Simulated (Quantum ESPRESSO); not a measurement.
A self-consistent single point of LaCuSeO (P4/nmm, 8 atoms in the cell) with Quantum ESPRESSO.

Method: PBEsol, GBRV 1.5 ultrasoft (PBESOL) pseudopotentials (plane waves; Quantum ESPRESSO 7.5).

The change in words: lattice scaled by 0.98. Reference geometry:
```
CELL_PARAMETERS angstrom
      4.06951     0.00000     0.00000
      0.00000     4.06951     0.00000
      0.00000     0.00000     8.82454
ATOMIC_POSITIONS crystal
  La 0.00000 0.50000 0.85998
  La 0.50000 0.00000 0.14002
  Cu 0.50000 0.50000 0.50000
  Cu 0.00000 0.00000 0.50000
  Se 0.00000 0.50000 0.33079
  Se 0.50000 0.00000 0.66921
  O  0.50000 0.50000 0.00000
  O  0.00000 0.00000 0.00000
```

Reference input (self-consistent single point, DFT, PBEsol, plane waves, GBRV 1.5 ultrasoft (PBESOL) pseudopotentials): ecutwfc = 50 Ry; ecutrho = 400 Ry; occupations = fixed; K_POINTS = automatic 5 5 3 0 0 0; nbnd = 46; conv_thr = 1e-10 Ry. This run's input differs from it in these lines:

```diff
@@ -37,5 +37,5 @@
 CELL_PARAMETERS angstrom
-   4.0695100000     0.0000000000     0.0000000000
-   0.0000000000     4.0695100000     0.0000000000
-   0.0000000000     0.0000000000     8.8245400000
+   3.9881200000     0.0000000000     0.0000000000
+   0.0000000000     3.9881200000     0.0000000000
+   0.0000000000     0.0000000000     8.6480490000
```

Output, abridged:

```
     Self-consistent Calculation

     iteration #  1     ecut=    50.00 Ry     beta= 0.70

     negative rho (up, down):  1.405E-01 0.000E+00

     total energy              =   -1161.55733974 Ry
     estimated scf accuracy    <       2.94211705 Ry

     iteration #  2     ecut=    50.00 Ry     beta= 0.70

     negative rho (up, down):  9.657E-03 0.000E+00

     total energy              =   -1140.98884587 Ry
     estimated scf accuracy    <     470.80133967 Ry

     iteration #  3     ecut=    50.00 Ry     beta= 0.70

     negative rho (up, down):  8.196E-03 0.000E+00

     total energy              =   -1163.41079338 Ry
     estimated scf accuracy    <       1.57074565 Ry

   [... 25 blocks of this kind left out ...]

     iteration # 29     ecut=    50.00 Ry     beta= 0.70
     c_bands:  1 eigenvalues not converged
     c_bands:  5 eigenvalues not converged
     c_bands:  3 eigenvalues not converged

     negative rho (up, down):  1.044E-01 0.000E+00

     total energy              =   -1163.37086468 Ry
     estimated scf accuracy    <          3.3E-09 Ry

     iteration # 30     ecut=    50.00 Ry     beta= 0.70

     negative rho (up, down):  1.044E-01 0.000E+00
     End of self-consistent calculation

     highest occupied, lowest unoccupied level (ev):    11.9835   13.4641

!    total energy              =   -1163.37086468 Ry
     estimated scf accuracy    <          8.3E-11 Ry

     convergence has been achieved in  30 iterations

     negative rho (up, down):  1.044E-01 0.000E+00

     Forces acting on atoms (cartesian axes, Ry/au):

     atom    1 type  1   force =     0.00000000    0.00000000   -0.02661415
     atom    2 type  1   force =     0.00000000    0.00000000    0.02661415
     atom    3 type  2   force =     0.00000000    0.00000000    0.00000000
     atom    4 type  2   force =     0.00000000    0.00000000    0.00000000
     atom    5 type  3   force =     0.00000000    0.00000000   -0.00355241
     atom    6 type  3   force =     0.00000000    0.00000000    0.00355241
   [... lines left out ...]
     Total force =     0.037972     Total SCF correction =     0.000010
   [... lines left out ...]

     negative rho (up, down):  1.044E-01 0.000E+00
          total   stress  (Ry/bohr**3)                   (kbar)     P=       23.29
   0.00017556   0.00000000   0.00000000           25.83        0.00        0.00
   0.00000000   0.00017556   0.00000000            0.00       25.83        0.00
   0.00000000   0.00000000   0.00012386            0.00        0.00       18.22

   JOB DONE.
```

The run converged in 30 iterations. Against the reference run the free energy goes down by 5.4 meV/atom, the pressure goes from -4.19 to 2.33 GPa, the largest force goes from 0.191 to 0.684 eV/Å and the gap on the mesh goes from 1.416 to 1.481 eV. The full log also holds: “c_bands:  2 eigenvalues not converged”. The full log also holds: “c_bands:  5 eigenvalues not converged”.

The starting cell comes from a database of computed structures (which also holds hypothetical and non-ambient phases and stackings), without a prior relaxation at this level. For this run, on top of that: lattice scaled by 0.98.

Cost on one core of a shared machine: roughly 4 min.
